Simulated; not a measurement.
Consider ZnSiP2 in the chalcopyrite structure (space group I-42d, No. 122).

```
CELL_PARAMETERS angstrom
     -2.65320     2.65320     5.18990
      2.65320    -2.65320     5.18990
      2.65320     2.65320    -5.18990
ATOMIC_POSITIONS crystal
  Zn 0.00000 0.00000 0.00000
  Zn 0.75000 0.25000 0.50000
  Si 0.50000 0.50000 0.00000
  Si 0.25000 0.75000 0.50000
  P  0.87500 0.86208 0.48708
  P  0.13792 0.62500 0.01292
  P  0.37500 0.38792 0.51292
  P  0.61208 0.12500 0.98708
```

Cartesian axes are those of the cell as printed.

Level of theory: LDA, without spin-orbit coupling.

One thing is altered: a pure shear with ε_xz = ε_zx = 0.0120; the atoms relax in the strained cell.

Task: Predict the stress tensor and what it implies for the stiffness.

Result: Stress of the strained cell less that of the base (GPa, compression positive):
```
   0.02    0.00   -1.81
   0.00   -0.01    0.00
  -1.81    0.00    0.02
```

Then −Δσ/γ with γ = 2ε = 0.0240 gives relaxed-ion elastic constants: C55 ≈ 75 GPa.

No phonon test of stability was made.
